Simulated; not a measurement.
```yaml
crystal:
  lattice:
    - [-3.03027, 3.03027, 6.04521]
    - [3.03027, -3.03027, 6.04521]
    - [3.03027, 3.03027, -6.04521]
  atoms:
    - { symbol: Ag, position: [0.75000, 0.25000, 0.50000] }
    - { symbol: Ag, position: [0.00000, 0.00000, 0.00000] }
    - { symbol: In, position: [0.25000, 0.75000, 0.50000] }
    - { symbol: In, position: [0.50000, 0.50000, 0.00000] }
    - { symbol: Se, position: [0.12504, 0.12500, 0.50004] }
    - { symbol: Se, position: [0.62496, 0.62500, 0.49996] }
    - { symbol: Se, position: [0.37500, 0.87496, 0.99996] }
    - { symbol: Se, position: [0.87500, 0.37504, 0.00004] }
```

No spin polarisation.

Method: PBEsol, PAW, 420 eV (no spin-orbit coupling). Γ-centred 8×8×8 mesh, Fermi–Dirac width 0.05 eV.

Question: Predict the stress and space group.

Answer: The stress (xx, yy, zz, yz, xz, xy; compression positive) is (-0.79, -0.79, -1.09, 0.00, 0.00, 0.00) GPa. The space group comes out as I-42d (No. 122).

The cells carry an imposed strain or load. No phonon test of stability was made. The cell was made from InAgSe2 in the chalcopyrite structure (space group I-42d, No. 122) by this change: uniaxial strain ε_zz = +1.72 %.
